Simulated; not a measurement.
LiH (rock salt), cut as (110) film, 4 layers, bare; geometry relaxed with PBE. The relaxation kept the symmetry of its start, so a lower minimum of less symmetry isn't excluded. The in-plane lattice is held at the bulk value. The smallest surface cell admits no reconstruction. With PBE the gap on the k-mesh of the run is 3.48 eV. k-points: Γ-centred 7×9×1 mesh; occupations: Fermi-Dirac, 0.020 eV; spin polarisation not allowed. Scalar-relativistic, no spin-orbit coupling.

Question: What gap does HSE06 give on the same geometry and mesh?

Answer: 4.41 eV, wider by 0.93 eV. The lowest empty level lies near the vacuum level and may be a loosely bound state.
